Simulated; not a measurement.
Functionals compared on NH3 on the 1x1 (100) surface of rock-salt TiN (cut with top plane N + Ti), one in a 2x2 cell, started at the site 'bridge N-Ti (span 2.1 Å)', in the program (plane waves, PAW). The structure was relaxed with PBE; the other rows are single points on it, each with its references at the same level. Cutoff 420 eV (500 eV for r2SCAN).

Host crystal: rock-salt TiN, a metal or without a clear band gap (PBE).

Slab: 36 atoms, 6.5 Å thick at the start under the adsorbate (thin: gaps and levels are the slab's own); k 5x5x1, smearing 0.1 eV, dipole-corrected; 16 atoms held, the rest relaxed; no symmetry held; no spin, no spin-orbit, no U, no dispersion correction. At the end it is bonded to Ti. In PBE it is, or lies within 0.03 eV of, the lowest of the starts that converged. These notes are the PBE run's. Adsorption energies are against NH3(g). A negative adsorption energy means that the adsorbate is more stable on the surface than in its reference.

```tsv
functional	adsorption energy (eV)	work function of the top face (eV)	change of the work function (eV)	rough cost of the single point
PBE	-0.54	1.71	-1.11	–
RPBE	?	?	?	roughly 3 core-minutes
r2SCAN	-0.70	1.55	-1.18	about 6 core-minutes (a rough figure)
```

Task: What belongs in the gaps?

Result: 
- RPBE, adsorption energy (eV): -0.31
- RPBE, work function of the top face (eV): 1.68
- RPBE, change of the work function (eV): -0.95

The program is an electronic-structure code.
